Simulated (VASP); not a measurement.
## Ag2O: energy against strain

Ag2O (cuprite, Pn-3m, 17.366 Å³/atom and stress up to 0.19 GPa in the relaxed cell, cube axes along x, y and z) under a strain ε along a cube axis (axis z), the other axes held. PBEsol in VASP (plane waves, PAW), 600 eV, 8×8×8 Γ-centred mesh, Methfessel-Paxton smearing 0.10 eV; ions are relaxed, or left where forces stay under 0.02 eV/Å, within the symmetry of each cell.

Here s stands for strain and y for E less E0.

```
strain (%)  E less E0 (meV/atom)
----------  --------------------
-3.00                          ?
-1.50                       1.08
-1.00                       0.47
-0.50                       0.12
0.00                        0.00
0.50                        0.12
1.00                        0.49
1.50                        1.09
```

Q: Fit y against s with a parabola, and predict the withheld value at s = -3.00.

A: Least squares gives y = -0.001 + 0.0050·s + 0.4824·s². Residuals (row less fit): 0.003, -0.006, 0.003, 0.001, -0.002, 0.004, -0.002; standard error 0.004 (degrees of freedom: 4). Twice the quadratic coefficient over the volume, 2 × 0.4824 meV × 10⁴ × 0.1602 / 17.366 Å³, is the elastic constant C11 = 89.0 ± 0.4 GPa (± standard error of the fit, which holds the terms cut off). At the withheld row, y = -0.001 + 0.0050 × (-3.0) + 0.4824 × (-3.0)² = 4.326 meV/atom. The calculation gives 4.45 meV/atom, 0.124 meV/atom above the prediction (2.8 % of the range of y in the table). The row lies outside the fitted rows, so this is an extrapolation. The scatter of the fitted rows lies at the last printed digit.

A polynomial of degree 3 through the 12 other runs of the series gives 4.45 there, so most of the miss is curvature that the fit leaves out. This level leaves no gap over 0.05 eV at strain -3.00, -1.50, -1.00, -0.50, 0.00, 0.50, 1.00, 1.50 %. The primitive cell can neither tilt nor turn polar against its symmetry, as such crystals can under strain. Rows are the converged runs of the series near zero and its far end, less any whose ions stayed unrelaxed beside relaxed ones; series whose fitted rows scatter by over a few per cent of the range, as at a crossing or softening among them, aren't shown in this form. Most that stay on the fit to the last digits aren't either.
